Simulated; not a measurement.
## Pb(Se,Te): Pb8Se5Te3

A 16-atom cell of Pb(Se,Te) started in the rock salt structure, site fractions Se 0.625, Te 0.375, short-range order -0.24 in the first shell of the mixed sites (0 is random, a negative value favours unlike neighbours), space group P1 at the end.

The mixing enthalpy is taken against the end members in the rock salt type, relaxed in the same cell and mesh.

The atoms have moved off their ideal sites, which splits the Pb–Se neighbours into shorter and longer ones. The Pb–Se row counts only the 18 shorter contacts, so its average is below that of all nearest neighbours and can't be compared with the Pb–Te average, which takes in all of them.

Methods: PBE (plane waves to 420 eV, PAW); HSE06 (plane waves to 420 eV, PAW). Geometries and values that name no level are of the first. Scalar-relativistic, without spin–orbit coupling; with elements this heavy it can move edges by tenths of an eV. Its k-point mesh 4×4×4, Fermi–Dirac width 0.01 eV. HSE06 ran on meshes of its own (3×3×3); its edges and gaps are taken over the mesh and over extra points off it, mostly where PBE has its edges.

```
Quantity                                                                                           Value
----------------------------------------------------------  --------------------------------------------
volume per atom                                                                                 32.62 Å³
Pb–Se bonds                                                 3.052 Å on average, from 2.977 to 3.235 (18)
Pb–Te bonds                                                 3.226 Å on average, from 3.160 to 3.357 (18)
mixing enthalpy per site of the mixed sublattice                                                  43 meV
departure of the mean lattice parameter from Vegard's line                                        +0.6 %
PBE gap over the mesh and listed points off it                                                   0.56 eV
HSE06 gap (3×3×3 mesh)                                                                           0.90 eV
```

```yaml
crystal:
  lattice:
    - [-0.05201, 6.41169, 6.41842]
    - [6.38051, 0.00946, 6.35698]
    - [6.38404, 6.35378, 0.00593]
  atoms:
    - { symbol: Pb, position: [0.01845, 0.99648, 0.97836] }
    - { symbol: Pb, position: [0.01774, 0.00261, 0.49956] }
    - { symbol: Pb, position: [0.02597, 0.49313, 0.98953] }
    - { symbol: Pb, position: [0.01787, 0.48044, 0.49449] }
    - { symbol: Pb, position: [0.50656, 0.99185, 0.98354] }
    - { symbol: Pb, position: [0.51548, 0.00303, 0.49882] }
    - { symbol: Pb, position: [0.51778, 0.50301, 0.99919] }
    - { symbol: Pb, position: [0.50737, 0.48532, 0.48958] }
    - { symbol: Se, position: [0.23685, 0.25494, 0.25494] }
    - { symbol: Se, position: [0.24233, 0.25323, 0.75224] }
    - { symbol: Te, position: [0.23841, 0.75546, 0.25455] }
    - { symbol: Se, position: [0.23671, 0.75560, 0.75426] }
    - { symbol: Se, position: [0.73597, 0.25530, 0.25499] }
    - { symbol: Te, position: [0.73880, 0.25540, 0.75459] }
    - { symbol: Te, position: [0.74254, 0.75318, 0.25203] }
    - { symbol: Se, position: [0.73597, 0.75590, 0.75458] }
```
